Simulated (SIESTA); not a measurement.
Worked example: relaxation of cell and atoms of AgGaS2 (I-42d, 8 atoms in the cell) in SIESTA.

Computed with SIESTA 5.4.2 with GGA PBE, numerical atomic orbitals DZP, PseudoDojo PBE standard norm-conserving potentials (rewritten from UPF to PSML).

```
CELL_PARAMETERS angstrom
     -2.94365     2.94365     5.26382
      2.94365    -2.94365     5.26382
      2.94365     2.94365    -5.26382
ATOMIC_POSITIONS crystal
  Ga 0.50000 0.50000 0.00000
  Ga 0.25000 0.75000 0.50000
  Ag 0.00000 0.00000 0.00000
  Ag 0.75000 0.25000 0.50000
  S  0.87500 0.83500 0.46000
  S  0.16500 0.62500 0.04000
  S  0.37500 0.41500 0.54000
  S  0.58500 0.12500 0.96000
```

Reference input (self-consistent single point, DFT, GGA PBE, numerical atomic orbitals DZP, PseudoDojo PBE standard norm-conserving potentials (rewritten from UPF to PSML)): XC.functional = GGA; XC.authors = PBE; potentials = PseudoDojo PBE standard; PAO.BasisSize = DZP; PAO.EnergyShift = 0.005 Ry; MeshCutoff = 300 Ry; kgrid.MonkhorstPack = 4 4 4; OccupationFunction = FD; ElectronicTemperature = 20 meV; MaxSCFIterations = 150; SCF.Mixer.Method = Pulay; SCF.Mixer.Weight = 0.25. This run's input differs from it in these lines:

```diff
@@ -48,2 +48,7 @@
 Diag.ParallelOverK           true
+MD.TypeOfRun                 Broyden
+MD.Steps                     40
+MD.MaxForceTol               0.02 eV/Ang
+MD.VariableCell              true
+MD.MaxStressTol              0.05 GPa
 WriteForces                  true
```

Log, with long lists cut:

```
        iscf     Eharris(eV)        E_KS(eV)     FreeEng(eV)     dDmax    Ef(eV) dHmax(eV)
   scf:    1   -13753.663124   -13783.681662   -13783.683740  1.524987 -3.509400 16.516273
   scf:    2   -13800.319777   -13796.279328   -13796.279328  0.408679 -4.118852  3.239760
   scf:    3   -13796.792096   -13796.568325   -13796.568325  0.028969 -4.197168  1.728638
   scf:    4   -13796.673231   -13796.640903   -13796.640903  0.025425 -4.302131  0.316920
   scf:    5   -13796.648096   -13796.645386   -13796.645386  0.008615 -4.351343  0.033222
   scf:    6   -13796.645542   -13796.645499   -13796.645499  0.001291 -4.345369  0.013107
   scf:    7   -13796.645540   -13796.645528   -13796.645528  0.001405 -4.348898  0.003016
   scf:    8   -13796.645532   -13796.645530   -13796.645530  0.000112 -4.349066  0.001946
   scf:    9   -13796.645531   -13796.645531   -13796.645531  0.000101 -4.348690  0.000175
   scf:   10   -13796.645531   -13796.645531   -13796.645531  0.000016 -4.348709  0.000113
SCF Convergence by DM+H criterion
max |DM_out - DM_in|         :     0.0000158651
max |H_out - H_in|      (eV) :     0.0001130798
SCF cycle converged after 10 iterations

Using DM_out to compute the final energy and forces

siesta: E_KS(eV) =           -13796.6455

siesta: E_KS - E_eggbox =    -13796.6455

siesta: Atomic forces (eV/Ang):
     1   -0.002554   -0.002844    0.001577
     2   -0.002844   -0.002554    0.001577
     3    0.000399    0.000151   -0.000147
     4    0.000151    0.000399   -0.000147
     5    0.250725    0.001035    0.000141
     6    0.002328   -0.248795   -0.001914
     7   -0.248795    0.002328   -0.001914
     8    0.001035    0.250725    0.000141
   Tot    0.000445    0.000444   -0.000686
   Max    0.250725
   Res    0.101976    sqrt( Sum f_i^2 / 3N )
   Max    0.250725    constrained

   [... lines left out ...]
siesta: Pressure (static):         -7.46780616  kBar
siesta: Pressure (total):         -7.46780616  kBar
No target stress found, assuming hydrostatic MD.TargetPressure.
Target stress (kBar)
outcell: Cell volume (Ang**3)        :    179.8743
        iscf     Eharris(eV)        E_KS(eV)     FreeEng(eV)     dDmax    Ef(eV) dHmax(eV)
siesta: Pressure (static):         -0.35182669  kBar
siesta: Pressure (total):         -0.35182669  kBar
outcell: Cell volume (Ang**3)        :    179.8743
siesta: FreeEng =    -13796.673961
   [... lines left out ...]

mulliken: Qtot =       88.000

Mulliken Atomic Populations:
Atom #   charge [q] valence [e]  Species
     1     0.360540   12.639460  Ga
     2     0.360540   12.639460  Ga
     3     0.002486   18.997514  Ag
     4     0.002486   18.997514  Ag
     5    -0.181865    6.181865  S
     6    -0.181161    6.181161  S
     7    -0.181161    6.181161  S
     8    -0.181864    6.181864  S
 Total    -0.000000
```

The run converged. 

Summary of the result:
```
Item                                                                                                                      Result
------------------------------------------------  ------------------------------------------------------------------------------
Free energy E − TS                                                                                                -13796.6740 eV
Top of the valence band (on the code's own zero)                                                                        -4.80 eV
Gap on the k-point mesh                                                                                                  0.94 eV
Pressure                                                                                                               -0.04 GPa
Largest force (vector length)                                                                                         0.013 eV/Å
Final cell                                        a = 6.7233 Å, b = 6.7233 Å, c = 6.7378 Å, α = 128.82°, β = 128.82°, γ = 75.35°
Final volume per atom                                                                                                   22.48 Å³
Relaxation steps                                                                                                              22
```

The starting cell has typed, rounded lattice constants, without a prior relaxation at this level. Its lattice was rescaled by a random factor within 2.5 % of one. In I-42d the three primitive vectors are equally long. The small difference between a = b and c in the final cell is left over from a relaxation that stopped within its force and stress tolerances without holding the symmetry, and is no real distortion. Values carry the incompleteness of an atom-centred basis.

Cost on one core of a shared machine: roughly 7 min.
